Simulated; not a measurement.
Consider interstitial Cu in MgS (Fm-3m), charge state +1. The step: a direct jump of one Cu atom; the atom moves 2.61 Å along (0.50, 0.00, 0.00) of the unit cell; the moving atom starts with neighbours 4 Mg at 2.57; 4 S at 2.30 Å and ends with 4 Mg at 2.57; 4 S at 2.30 Å. DFT values are from the program (plane-wave PAW, 420 eV unless said) in a cell of 64 host sites, spin-restricted, static, with no finite-size correction. The charge state is imposed; whether it is stable for some Fermi level was not computed. Sites that were not tried may lie lower. For the PBE band: the program found a first-order saddle point.

```
Level                                                              Forward barrier (eV)  Cost of the band or of the saddle's single point
-----------------------------------------------------------------  --------------------  ------------------------------------------------
CHGNet universal potential (has no charge state), its own band                     0.77                                                 -
PBE, the Γ point alone, band relaxed                                               1.11                      very roughly 20 core-minutes
PBE, a 2×2×2 k-point mesh shifted by half a step, same geometries                  1.14                            roughly 5 core-minutes
r2SCAN at 500 eV, the Γ point alone, same geometries                               1.17                   around 110 core-seconds (rough)
HSE06, Γ point alone, same geometries                                               ___                            roughly 9 core-minutes
```

Problem. What belongs in the gaps?

Solution. 
- HSE06, Γ point alone, same geometries, Forward barrier (eV): 1.09

The program is a first-principles code.
